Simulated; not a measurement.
Given:

End structure of a constructed model of the (110) surface of bcc Fe, ferromagnetic, from a spin-polarised start, a layer of Mn in place of the second plane (bottom of the slab: a bare face, its two planes held):

```xyz
6
Lattice="2.4515 0.0000 0.0000 -0.8172 2.3113 0.0000 0.0000 0.0000 26.5000" Properties=species:S:1:pos:R:3 pbc="T T T"
Fe     0.8172     1.1556     8.2040
Fe     0.0000     0.0000    10.2056
Fe     0.8172     1.1556    12.2304
Fe     0.0000     0.0000    14.2311
Mn     0.8172     1.1556    16.2095
Fe     0.0000     0.0000    18.1644
```

Model: 6-atom slab, 10.1 Å thick at the start (thin: gaps and levels are the slab's own), 16x16x1 mesh, Fermi-Dirac 0.1 eV, dipole correction, 2 atoms held, the rest relaxed; start symmetry kept, larger cells not searched; spin-polarised, Mn started against the Fe moments but ended along them at about 0.9 μB, with about 12.4 μB a cell in all, not shown to be the lowest magnetic state; orders that need a larger cell were not tried, no spin-orbit, no U. It is one candidate, not shown to be the stable structure of the face.

Estimate the work function of the top face that the program with PBE returns for this input.

4.79 eV
